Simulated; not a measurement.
A calculation on Hf2Si (I4/mcm, No. 140, 6 atoms in the cell; start mp-9938) returned lattice constant a 6.559 Å, lattice parameter c 5.170 Å, cohesive energy 6.58 eV/atom.

Task: Which level of theory produced these numbers?
A. r²SCAN
B. PBEsol
C. LDA
D. r²SCAN+rVV10

Result: A, r²SCAN

The others give: r²SCAN+rVV10 6.541 Å, 5.156 Å, 6.87 eV/atom; LDA 6.447 Å, 5.107 Å, 7.57 eV/atom; PBEsol 6.509 Å, 5.146 Å, 7.15 eV/atom.

Unless a cell is named, each level is at its own relaxed cell (LDA 17.69, PBEsol 18.17, r²SCAN 18.53, r²SCAN+rVV10 18.38 Å³/atom).

Caveats: the relaxation could not lower the start's symmetry, so the cell can be a saddle point above a distorted one (r²SCAN+rVV10, LDA, PBEsol, r²SCAN). The program's density-functional and Hartree–Fock values are scalar-relativistic unless marked +SOC, with PAW data made under PBE.

A start named mp-… is a Materials Project structure, which need not be a measured phase.
